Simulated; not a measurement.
Consider S vacancy in Zn(GaS2)2 (I-4), charge state +2. Method: PBE, PAW (plane waves to 420 eV).

Cell of 56 host sites held at the relaxed PBE lattice; the Γ point alone; Fermi-Dirac width 0.01 eV, spin-restricted; finite-size errors left in. Energies are static. The charge state is imposed; whether it is stable for some Fermi level was not computed. Forms of the defect that were not tried may lie lower.

One image of a converged migration path:

```xyz
55
Lattice="10.7408 0.0000 0.0000 0.0000 10.7408 0.0000 0.0000 0.0000 10.5067" Properties=species:S:1:pos:R:3 pbc="T T T"
Zn     2.6518    -0.1546     2.6375
Zn     2.6938     5.3525     2.5834
Zn     7.6242     0.3213     2.9762
Zn     7.9763     5.3283     2.5648
Ga     0.1876     0.1066    -0.4399
Ga    -0.0230     5.3644     0.0047
Ga     5.3450    -0.0188     0.0026
Ga     5.3584     5.3727    -0.0257
Ga    -0.1965     2.6466     2.7024
Ga     0.2976     7.8353     2.9264
Ga     5.2969     2.7374     2.5905
Ga     5.3321     7.9991     2.5878
S      1.3509     6.8188     1.2315
S      6.6777     1.4351     1.2378
S      6.7072     6.7673     1.2183
S      3.9857     1.3368     3.8742
S      4.1119     6.6157     3.9738
S      9.2903     1.3785     4.1592
S      9.3445     6.7702     3.8891
S      3.9801     3.9839     1.1941
S      4.0012     9.3085     1.2325
S      9.3635     3.9456     1.2318
S     11.1943    11.1401     1.7435
S      1.2750     3.9519     3.8936
S      1.3964     9.2960     4.2134
S      6.5911     4.0592     3.9864
S      6.5857     9.3339     4.0055
Zn     0.0111     2.7421     7.8062
Zn    -0.0173     7.9597     7.7713
Zn     5.3095     2.6801     7.9421
Zn     5.4274     8.0364     7.9456
Ga     2.6706     2.6624     5.2274
Ga     2.8278     7.9048     5.3723
Ga     7.9290     2.7834     5.3689
Ga     8.0325     8.0736     5.2866
Ga     2.7677    -0.0175     7.7731
Ga     2.6920     5.2894     7.9199
Ga     8.0040    -0.0225     7.8337
Ga     8.0443     5.3982     7.9283
S      4.0093     4.0293     6.5140
S      4.1450     9.4026     6.5038
S      9.3720     4.1433     6.5192
S      9.3929     9.4453     6.4933
S      1.3649     3.9795     9.3036
S      1.4509     9.3080     9.0918
S      6.7489     4.0231     9.2503
S      6.8101     9.4035     9.3087
S      1.3453     1.2810     6.4914
S      1.3693     6.5444     6.5071
S      6.6247     1.3023     6.5494
S      6.7206     6.6632     6.5310
S      3.9103     1.3056     9.2816
S      3.9669     6.6944     9.2299
S      9.3375     1.3610     9.1623
S      9.3608     6.7514     9.2797
```
Cell charge +2.

Q: Which atoms (counted from 1) feel the largest forces?

A: 
```json
[
 {"atom": "23", "element": "S", "Fx": "0.18", "Fy": "0.50", "Fz (eV/Å)": "-0.04"},
 {"atom": "10", "element": "Ga", "Fx": "0.04", "Fy": "-0.32", "Fz (eV/Å)": "0.17"},
 {"atom": "9", "element": "Ga", "Fx": "0.11", "Fy": "-0.22", "Fz (eV/Å)": "-0.17"}
]
```
